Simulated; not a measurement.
PbO, response to strain

The parent structure is PbO (space group P4/nmm, No. 129; a = 4.0342 Å, c = 4.9937 Å; layered, stacked along the Cartesian z axis). Axes: x, y, z lie along a, b, c of the conventional cell.

Strains are applied to the cell and any free atomic positions relax.

The values are results of PBE-D3(BJ)/PAW, without spin-orbit coupling, not measurements.

Notes on the quantities. energy relative to the base: free energy F.

| uniaxial strain ε_xx (%) | energy relative to the base (meV/atom) |
|---|---|
| -3 | 3.9 |
| -2.4 | 2.5 |
| -1.8 | 1.4 |
| -1.2 | ? |
| 0 | 0.0 |

Problem. Fit ΔE = Aε² + Bε³ (ε in %) to the rows shown and predict the withheld row.

Solution. Least squares on the printed values gives A = 0.433 and B = -0.00023 meV/atom (largest residual 0.0 meV/atom); this predicts 0.6 meV/atom, and the run gives 0.6 meV/atom, in agreement.

Stability against distortions was not tested. The D3 term's C6 switches between coordination references near this geometry, which can add small steps to energies.
